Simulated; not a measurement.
**WC under a change: C → Pb**

The reference is WC (space group P-6m2, No. 187; a = 2.912 Å, c = 2.836 Å).

Now apply this change: every C is replaced by Pb; the structure is relaxed again.

The values are results of DFT with r2SCAN, PAW potentials and a 500 eV plane-wave cutoff, scalar-relativistic without spin-orbit coupling, not measurements. Γ-centred 17×17×11 mesh, Fermi–Dirac width 0.05 eV, for the changed cell.

The volume per atom increases by 9.40 Å³ to 19.82 Å³ and the density rises by 0.77 g/cm³, from 15.61 g/cm³ to 16.38 g/cm³. The c/a ratio rises by 0.419, from 0.974 to 1.393 and the space group is still P-6m2 (No. 187). The shortest interatomic distance grows by 0.6978 Å to 2.897 Å and the band gap stays zero.

No phonon test of stability was made. As relaxed here, PbW is a hypothetical phase, not in the database extracts checked. The final runs are not spin-polarised. PbW changed shape or symmetry markedly on relaxing and may have left the parent's structure type. PbW has a high density of states at the Fermi level and may be magnetic at this level.
